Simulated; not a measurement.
C axis length of LaAlO3 (R-3c, No. 167) at several levels of theory

No measured value is used here.

```
level (code)           value (Å)
---------------------  ---------
LDA              12.934
PBE              13.193
PBE-D3(BJ)            …
r²SCAN+rVV10     13.075
HSE06            13.067
```

Task: What belongs in the gaps?

Result: 
- PBE-D3(BJ), value (Å): 13.098

Cutoffs and k meshes differ between the levels. The program's density-functional and Hartree–Fock values are scalar-relativistic unless marked +SOC, with PAW data made under PBE.
